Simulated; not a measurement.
For Hf (Im-3m, No. 229; start mp-100; high-temperature phase), PBEsol (plane waves, PAW) gives:

```
Quantity                   Value
------------------  ------------
lattice constant a       3.490 Å
bulk modulus B0          107 GPa
cohesive energy     6.90 eV/atom
```

Problem. What does r²SCAN (PAW) give for the same quantities?

Solution. 
- lattice constant a: 3.539 Å (rises by 1.4 %)
- bulk modulus: 101 GPa (shrinks by 5.6 %)
- cohesive energy: 6.15 eV/atom (shrinks by 0.75 eV/atom)

Changes are worked out from the printed values.

Unless a cell is named, each level is at its own relaxed cell (PBEsol 21.26, r²SCAN 22.17 Å³/atom).

Levels without +SOC leave out spin–orbit coupling, which shifts energies and cells of such heavy elements.

Caveats: the bulk modulus is −V dP/dV from two relaxed cells at ±2 % in volume (PBEsol, r²SCAN); the relaxation could not lower the start's symmetry, so the cell can be a saddle point above a distorted one (PBEsol, r²SCAN). The program's density-functional and Hartree–Fock values are scalar-relativistic unless marked +SOC, with PAW data made under PBE.

A start named mp-… is a Materials Project structure, which can be a computed phase never made.
